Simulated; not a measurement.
**A computed series for CsSnBr3: response to strain**

The reference is CsSnBr3 in the cubic perovskite structure (space group Pm-3m, No. 221; a = 5.8962 Å). Axes: x, y, z lie along the cube axes.

Strains are applied to the cell and any free atomic positions relax; under biaxial strain the out-of-plane vector relaxes too; under stress the whole cell relaxes.

Levels (PAW, earlier PAW set): PBE (420 eV, scalar-relativistic without spin-orbit coupling); PBEsol (420 eV, no spin-orbit coupling).

The base cell above is that of PBE; each level relaxes its own structures.

| case | band gap, PBE | band gap, PBEsol |
|---|---|---|
| biaxial strain −3.18 %, plane normal [110], relaxed out of plane | 0.31 eV | ___ |
| biaxial strain +1.87 %, plane normal [110], relaxed out of plane | 0.68 eV | 0.25 eV |
| isotropic strain −4.54 % | zero | ___ |
| uniaxial strain ε_xx = −1.06 % | 0.58 eV | 0.13 eV |
| uniaxial strain ε_xx = +3.76 % | 0.68 eV | ___ |
| tensor shear ε_xz = +1.52 % | 0.61 eV | ___ |
| uniaxial stress, 2 GPa compression along x | 0.39 eV | zero |
| tensor shear ε_yz = +3.89 % | 0.56 eV | 0.11 eV |

Task: Complete the table.

Result: 
- biaxial strain −3.18 %, plane normal [110], relaxed out of plane, band gap, PBEsol: zero
- isotropic strain −4.54 %, band gap, PBEsol: zero
- uniaxial strain ε_xx = +3.76 %, band gap, PBEsol: 0.25 eV
- tensor shear ε_xz = +1.52 %, band gap, PBEsol: 0.17 eV

The two levels differ by at most about 0.45 eV. Near ties aside, they put the cases in the same order.

A case with no gap was solved on a k-mesh chosen for an insulator, which is coarse for it. Beyond what the load breaks, stability against distortions was not tested. The final runs are not spin-polarised. Many cubic perovskites are stable only at high temperature; tilts and polar distortions were not tested. Gaps under 0.05 eV, about the width of the smearing, are given as zero. A zero or small gap of CsSnBr3 under isotropic strain −4.54 % and CsSnBr3 can be the functional's error rather than a property of the material.
